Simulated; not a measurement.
NH2 on the 1x1 (110) surface of 3C silicon carbide (cut with top plane C + Si), one in a 2x2 cell: adsorption energies (eV for each) against NH3(g) − ½ H2(g) (plane waves, PAW). Structures relaxed with PBE; the other functionals are single points on them, with slab and gas at the same level. No dispersion, zero-point or thermal terms. Rows are starts at which the adsorbate stayed; left out, since it moved away, changed or didn't bind there, or the run didn't converge: hollow Si; top C; top Si.

Host crystal: 3C silicon carbide, with a band gap (PBE, scalar-relativistic without spin-orbit coupling).

Set-up: 51 atoms, 7.7 Å thick at the start under the adsorbate (thin: gaps and levels are the slab's own); mesh 3x3x1; 0.01 eV smearing; dipole correction on; 24 atoms held, the rest relaxed; each run with such symmetry as its start has; spin-polarised, no spin-orbit, no U, no dispersion correction.

```tsv
site	PBE	RPBE	r2SCAN
over Si at depth 1.5 Å	-0.19	0.02	…
over C at depth 1.5 Å	-0.54	-0.39	…
```

### Question
Fill in the missing entries.

### Answer

- over Si at depth 1.5 Å, r2SCAN: -0.08
- over C at depth 1.5 Å, r2SCAN: -0.80

RPBE moves the energies by 0.18 eV on average against PBE and puts 'over C at depth 1.5 Å' lowest, as PBE does. r2SCAN moves the energies by -0.08 eV on average against PBE and puts 'over C at depth 1.5 Å' lowest, as PBE does.

The program is an electronic-structure code.
